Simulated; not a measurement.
**Sn, alloy series**

The reference is Sn in the diamond structure (space group Fd-3m, No. 227; a = 6.656 Å).

The other end (x = 1) is Si in the diamond structure (space group Fd-3m, No. 227): 20.46 Å³/atom, gap 0.61 eV.

Si replaces a fraction x of Sn; each row is one arrangement (x, atoms in the cell, starting space group or random), fully relaxed.

Computed with PBE, PAW, 420 eV (without spin-orbit coupling), earlier PAW set.

Candidates:
(a) x(Si) = 0.125, 8 atoms, R3m
(b) x(Si) = 0.5, 8 atoms, Pmm2
(c) x(Si) = 0.375, 8 atoms, Pmm2
(d) x(Si) = 0.75, 4 atoms, P-4m2

For the base:

```
Property           Result
---------------  --------
Volume per atom  36.86 Å³
```

Q: Order them by volume per atom, lowest first.

A: (d) x(Si) = 0.75, 4 atoms, P-4m2 (23.89 Å³), (b) x(Si) = 0.5, 8 atoms, Pmm2 (27.61 Å³), (c) x(Si) = 0.375, 8 atoms, Pmm2 (29.88 Å³), (a) x(Si) = 0.125, 8 atoms, R3m (34.55 Å³)

Each cell is one ordered arrangement of few atoms, which overstates ordering effects compared with a random alloy. Stability against distortions was not tested. All final runs are without spin polarisation.
